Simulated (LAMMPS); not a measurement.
Al (fcc) at 1210 K and zero pressure, started from the melt, with several potentials, in cells of their own sizes: 256 atoms for the bond-order potential, 864 for MEAM, 2048 for Al_zhou.eam.alloy and 4000 for the others. Small cells lower the uncorrected self-diffusion coefficient, most of all in the bond-order row.

The levels:
- EAM-type AlCu.eam.alloy: classical MD, pair style eam/alloy, file AlCu.eam.alloy (LAMMPS); Cai and Ye, Phys Rev B, 54, 8398-8410 (1996)
- EAM-type AlFe_mm.eam.fs: classical MD, pair style eam/fs, file AlFe_mm.eam.fs (LAMMPS); Mendelev, Srolovitz, Ackland and Han, J Mater Res 20, 208-218 (2005)
- EAM-type Al_mm.eam.fs: classical MD, pair style eam/fs, file Al_mm.eam.fs (LAMMPS)
- EAM-type Al_zhou.eam.alloy: classical MD, pair style eam/alloy, file Al_zhou.eam.alloy (LAMMPS); Zhou et al, Acta Mater, 49, 4005 (2001)
- EAM-type NiAlH_jea.eam.alloy: classical MD, pair style eam/alloy, file NiAlH_jea.eam.alloy (LAMMPS); Moody and Baskes, Modell Sim Mater Sci Eng, 3, 289-307 (1995)
- MEAM AlSiMgCuFe.meam: classical MD, pair style meam, file AlSiMgCuFe.meam (LAMMPS); Jelinek, Groh, Horstemeyer, Houze, Kim, Wagner, Moitra and Baskes, Phys Rev B, 85, 245102 (2012)
- bond-order AlCu.bop.table: classical MD, pair style bop, file AlCu.bop.table (LAMMPS); Zhou, Ward, and Foster, Phys. Chem. Chem. Phys., under consideration

| potential | state | volume | first peak of g(r) | coordination number | self-diffusion coefficient of Al (not corrected for cell size) | viscosity | mean frequency of the atoms' velocity spectrum (diffusion included) | rough cost (ms per atom and simulated ps) |
|---|---|---|---|---|---|---|---|---|
| bond-order AlCu.bop.table | liquid | 16.959 ± 0.003 Å³/atom | 2.74 Å, height 2.4 | 13.6 (counted to 3.82 Å) | (6.5 ± 0.2) × 10^-5 cm²/s | - | 5.1 THz | 10 to 30 |
| EAM-type AlCu.eam.alloy | liquid | 20.489 ± 0.006 Å³/atom | 2.75 Å, height 2.3 | 12.4 (counted to 3.98 Å) | (1.39 ± 0.02) × 10^-4 cm²/s | 0.60 ± 0.08 mPa s | 4.2 THz | 0.3 to 1 |
| EAM-type AlFe_mm.eam.fs | liquid | 20.66 ± 0.07 Å³/atom | 2.77 Å, height 2.7 | 11.8 (counted to 3.86 Å) | (8.82 ± 0.05) × 10^-5 cm²/s | 0.96 ± 0.07 mPa s | 5.1 THz | 1 to 3 |
| EAM-type Al_mm.eam.fs | liquid | 19.275 ± 0.003 Å³/atom | 2.79 Å, height 2.4 | 12.6 (counted to 3.90 Å) | (1.10 ± 0.03) × 10^-4 cm²/s | - | 4.4 THz | 1 to 3 |
| EAM-type Al_zhou.eam.alloy | liquid | 19.741 ± 0.002 Å³/atom | 2.77 Å, height 2.2 | 12.9 (counted to 3.98 Å) | (1.58 ± 0.04) × 10^-4 cm²/s | - | 4.0 THz | 3 to 10 |
| EAM-type NiAlH_jea.eam.alloy | liquid | 19.9138 ± 0.0010 Å³/atom | 2.71 Å, height 2.2 | 12.5 (counted to 3.94 Å) | (1.81 ± 0.03) × 10^-4 cm²/s | - | 4.4 THz | 1 to 3 |
| MEAM AlSiMgCuFe.meam | liquid | 19.359 ± 0.010 Å³/atom | 2.74 Å, height 2.6 | 10.5 (counted to 3.66 Å) | (5.7 ± 0.1) × 10^-5 cm²/s | - | 5.8 THz | 10 to 30 |

Costs are rough: whole-run CPU time with set-up and analysis, from shared machines, in bands a factor of about three wide.

Caution (rows bond-order AlCu.bop.table; EAM-type NiAlH_jea.eam.alloy; MEAM AlSiMgCuFe.meam): a run this short can hold a crystal over, or a liquid under, the potential's own melting point, which these runs don't give.

Caution: the potential EAM-type AlFe_mm.eam.fs is made for dilute Fe in Al.

Caution: the potential EAM-type NiAlH_jea.eam.alloy is made for Ni, Ni3Al and hydrogen in them.

States go by the mean squared displacement: a species diffuses where it passes 1.5 Å², still rises and gives D over 1e-6 cm²/s; a crystal has left its structure where atoms lie 0.35 Å off their sites on average or a cubic box changes its shape by 3 %, or the axial ratios of another lie 8 % off the starting cell's, which the potential's own relaxation can also do.

Errors of D are the spread over four groups of atoms in one short run; a floor of about 5 %, a picked value, is safer.

Errors shown are sampling errors alone.
